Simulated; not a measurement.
Starting structure for the (001) surface of zinc-blende ZnS, c(2x2) half plane of S (bottom of the slab: anion dimers).

```xyz
34
Lattice="7.6984 0.0000 0.0000 0.0000 7.6984 0.0000 0.0000 0.0000 27.0000" Properties=species:S:1:pos:R:3 pbc="T T T"
S      0.0000     0.8221     8.1526
S      0.0000     3.0271     8.1526
S      3.8492     0.8221     8.1526
S      3.8492     3.0271     8.1526
Zn     1.9246     0.0000     9.3211
Zn     1.9246     3.8492     9.3211
Zn     5.7738     0.0000     9.3211
Zn     5.7738     3.8492     9.3211
S      1.9246     1.9246    10.6820
S      1.9246     5.7738    10.6820
S      5.7738     1.9246    10.6820
S      5.7738     5.7738    10.6820
Zn     0.0000     1.9246    12.0429
Zn     0.0000     5.7738    12.0429
Zn     3.8492     1.9246    12.0429
Zn     3.8492     5.7738    12.0429
S      0.0000     0.0000    13.4038
S      0.0000     3.8492    13.4038
S      3.8492     0.0000    13.4038
S      3.8492     3.8492    13.4038
Zn     1.9246     0.0000    14.7647
Zn     1.9246     3.8492    14.7647
Zn     5.7738     0.0000    14.7647
Zn     5.7738     3.8492    14.7647
S      1.9246     1.9246    16.1256
S      1.9246     5.7738    16.1256
S      5.7738     1.9246    16.1256
S      5.7738     5.7738    16.1256
Zn     0.0000     1.9246    17.4865
Zn     0.0000     5.7738    17.4865
Zn     3.8492     1.9246    17.4865
Zn     3.8492     5.7738    17.4865
S      0.0000     0.0000    18.8474
S      3.8492     3.8492    18.8474
```

Level of theory: PBE (plane waves to 420 eV, PAW).

Slab: 34 atoms, 10.7 Å thick at the start with caps and adatoms (thin: gaps and levels are the slab's own); k 3x3x1, smearing 0.025 eV, dipole-corrected; 8 atoms held, the rest relaxed; symmetry of the start imposed; no spin, no spin-orbit, no U. Held atoms (counted from 1): 9, 10, 11, 12, 13, 14, 15, 16.

Q: Which atoms move most when this structure relaxes, how far, and what energy is gained?

A: the energy falls by 2.48 eV. It is one candidate, not shown to be the stable structure of the face. Moves over a fifth of the largest (Å, atoms counted from 1):

| atom | Δx | Δy | Δz |
|---|---|---|---|
| Zn30 | 0.00 | 0.48 | -0.06 |
| Zn32 | 0.00 | -0.48 | -0.06 |
| Zn29 | 0.00 | -0.47 | -0.07 |
| Zn31 | 0.00 | 0.47 | -0.07 |
| S1 | 0.00 | 0.02 | -0.21 |
| S2 | 0.00 | -0.02 | -0.21 |
| S3 | 0.00 | 0.02 | -0.21 |
| S4 | 0.00 | -0.02 | -0.21 |
| S33 | 0.00 | 0.01 | 0.21 |
| S34 | 0.00 | -0.01 | 0.21 |
| Zn5 | 0.00 | 0.14 | -0.05 |
| Zn6 | 0.00 | -0.14 | -0.05 |
| Zn7 | 0.00 | 0.14 | -0.05 |
| Zn8 | 0.00 | -0.14 | -0.05 |

Path of the relaxation:

```json
[
 {"step": "1", "E − E_final (eV)": "2.479"},
 {"step": "2", "E − E_final (eV)": "0.952"},
 {"step": "3", "E − E_final (eV)": "0.155"},
 {"step": "4", "E − E_final (eV)": "0.004"},
 {"step": "5", "E − E_final (eV)": "0.000"},
 {"step": "6", "E − E_final (eV)": "0.000"}
]
```
